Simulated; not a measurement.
## (InN)2/(CdO)2 wurtzite (11-20) superlattice on CdO (CdO held in this type, which need not be the stable form)

A (11-20) superlattice of 2 layers of InN and 2 of CdO (both in the wurtzite type), in-plane lattice that of CdO; the cell holds In4N4Cd4O4 (CdO held in this type, which need not be the stable form).

Method: PBE (plane waves to 420 eV, PAW). Scalar-relativistic, without spin–orbit coupling; PBE gaps are too small against experiment. Its k-point mesh 5×5×5, Fermi–Dirac width 0.01 eV.

- period = 7.19 Å
- in-plane lattice vector = 6.357 Å
- strain of bulk InN held on this lattice, in plane and along the normal = +2.51 and +0.13 %, then -1.15 %
- PBE gap of the superlattice over the mesh and listed points off it = under 0.05 eV

```xyz
16
Lattice="6.3566 0.0000 0.0000 0.0000 5.7966 0.0000 0.0000 0.0000 7.1937" Properties=species:S:1:pos:R:3 pbc="T T T"
In    -0.0283    -0.0195     0.0377
N     -0.0587     2.1418     0.0354
In     4.2660     2.8788     0.0377
N      4.2964     5.0401     0.0354
In     3.1500    -0.0195     1.7249
N      3.1196     2.1418     1.7272
In     1.0877     2.8788     1.7249
N      1.1181     5.0401     1.7272
Cd     0.0164    -0.0302     3.5173
O      0.0549     2.2670     3.5166
Cd     4.2213     2.8681     3.5173
O      4.1828     5.1653     3.5166
Cd     3.1947    -0.0302     5.4390
O      3.2332     2.2670     5.4398
Cd     1.0430     2.8681     5.4390
O      1.0045     5.1653     5.4398
```
